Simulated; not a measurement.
## SnTe: biaxial strain −1.00 %, plane normal [001], relaxed out of plane

The parent structure is SnTe in the rock salt structure (space group Fm-3m, No. 225; a = 6.289 Å). Axes: x, y, z lie along the cube axes.

Perturbation: biaxial strain −1.00 %, plane normal [001], relaxed out of plane (Cartesian); in-plane vectors clamped, the third vector and the atoms free.

The values are results of PBEsol (PAW, no spin-orbit coupling), not measurements. Settings: 13×13×13 k-points, 0.05 eV Fermi–Dirac smearing.

```json
[
 {"quantity": "volume per atom", "base": "31.09 Å³", "changed": "30.48 Å³", "shift": "-0.61 Å³"},
 {"quantity": "energy relative to the base (free energy F)", "base": "0 meV/atom", "changed": "+2.8 meV/atom", "shift": "+2.8 meV/atom"},
 {"quantity": "pressure (mean of the normal stresses, compression positive)", "base": "-0.01 GPa", "changed": "0.98 GPa", "shift": "+0.99 GPa"},
 {"quantity": "out-of-plane strain", "base": "–", "changed": "+0.03 %", "shift": "–"},
 {"quantity": "ratio −ε⊥/ε∥", "base": "–", "changed": "0.03", "shift": "–"},
 {"quantity": "mean in-plane stress (compression positive)", "base": "–", "changed": "+1.5 GPa", "shift": "–"}
]
```

Final structure (turned so that z lies along the plane normal):

```
SnTe
1.0
    4.40261     0.00000     0.00000
    0.00000     4.40261     0.00000
    2.20130    -2.20130     3.14543
Sn Te
1 1
Direct
  0.00000   0.00000   0.00000
  0.50000   0.50000   0.00000
```

With Te present, leaving out spin-orbit coupling can change the band edges. Stability against distortions was not tested. No band gap is given, since the band edges found in both cells look like a band crossing or inverted bands.
